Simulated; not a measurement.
Structures of equal composition on the (111) surface of silicon: C on one of 1 surface atoms, Cl on every dangling bond; C on one of 1 atoms under the surface, Cl on every dangling bond. The slabs share one bottom face, and each structure is named by its start. These are constructed structures in small cells; real faces may alloy, dewet or reconstruct in larger ones, and not all known structures of the face are among them. Slabs of about 12 Å, Fermi-Dirac smearing of 0.025 eV. Bottom of the slabs: built like the top, H on every dangling bond, free. Relaxed from the named starts with such symmetry as they have, on meshes of like density; energies extrapolated to zero smearing; spin only where a row says so; no spin-orbit coupling, no U. Brackets mark spin-polarised runs, whose order is one that fits the cell.

Computed with PBE (plane waves to 420 eV, PAW).

Q: Put the candidates in order of energy per 1x1 cell, lowest first, for PBE.

A: C on one of 1 atoms under the surface, Cl on every dangling bond (0.000 eV, no gap on the mesh), C on one of 1 surface atoms, Cl on every dangling bond (1.441 eV, a narrow gap of 0.04 eV by band count)
